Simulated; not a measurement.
Na2S: element substitutions

The reference is Na$_{2}$S in the anti-CdI2 type structure (space group P-3m1, No. 164).

```yaml
crystal:
  lattice:
    - [4.33883, 0.00000, 0.00000]
    - [-2.16941, 3.75753, 0.00000]
    - [0.00000, 0.00000, 4.18101]
  atoms:
    - { symbol: S, position: [0.00000, 0.00000, 0.00000] }
    - { symbol: Na, position: [0.33333, 0.66667, 0.25069] }
    - { symbol: Na, position: [0.66667, 0.33333, 0.74931] }
```

Each row replaces one element on all its sites; cell and atoms are relaxed.

Computed with an electronic-structure code, PBE-D3(BJ), PAW, cutoff 420 eV, spin-orbit coupling left out.

Notes on the quantities. electron mass: principal values.

```csv
change,density,gap character,electron mass,c/a ratio
base,1.90 g/cm³,"indirect, K → Γ","0.20, 0.27, 0.27 mₑ",0.964
S → Te,3.22 g/cm³,"indirect, K → Γ","0.13, 0.18, 0.18 mₑ",0.910
Na → Rb,(withheld),"indirect, K → Γ",(withheld),(withheld)
Na → Cs,3.55 g/cm³,"indirect, M → Γ","0.33, 0.33, 0.37 mₑ",1.122
S → Se,2.76 g/cm³,"indirect, K → Γ","0.15, 0.20, 0.20 mₑ",0.938
```

### Question
What belongs in the blanks?

### Answer

- Na → Rb, density: 2.97 g/cm³
- Na → Rb, electron mass: 0.31, 0.31, 0.32 mₑ
- Na → Rb, c/a ratio: 1.016

With Te present, leaving out spin-orbit coupling can shift gaps and masses markedly. Masses are band curvatures over ±0.01 Å⁻¹ around the edge. A substituted structure can be a hypothetical phase: it was relaxed in the symmetry of its start and not tested for stability. The base is a generated model structure; Na2S need not exist in this form. Cs2S changed shape or symmetry markedly on relaxing and may have left the parent's structure type.
